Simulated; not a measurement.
Band offset of AlAs/InP (110) on InP by the potential line-up, from a (110) superlattice of 7 layers of AlAs and 7 of InP (both in the zinc blende type), in-plane lattice that of InP; the cell holds Al7As7In7P7. Offsets are the edge of InP less that of AlAs.

Levels used, each named beside its values: PBE (plane waves to 420 eV, PAW); HSE06 (plane waves to 420 eV, PAW). Geometries and values that name no level are of the first. Spin–orbit coupling is left out; PBE gaps are too small against experiment. Its k-point mesh 6×4×1, Fermi–Dirac width 0.01 eV. HSE06 ran on meshes of its own (5×4×5); its edges and gaps are taken over the mesh and over extra points off it, mostly where PBE has its edges.

```csv
quantity (eV),AlAs,InP
valence edge over the bulk's mean potential (HSE06),0.559,2.807
conduction edge over the same (HSE06),2.328,3.991
```

In the superlattice the mean electrostatic potential energy in InP lies -2.340 eV against that in AlAs (PBE).

Question: Work out the offsets.

Answer: Valence: 2.807 − (0.559) + (-2.340) = -0.09 eV. Conduction: 3.991 − (2.328) + (-2.340) = -0.68 eV.
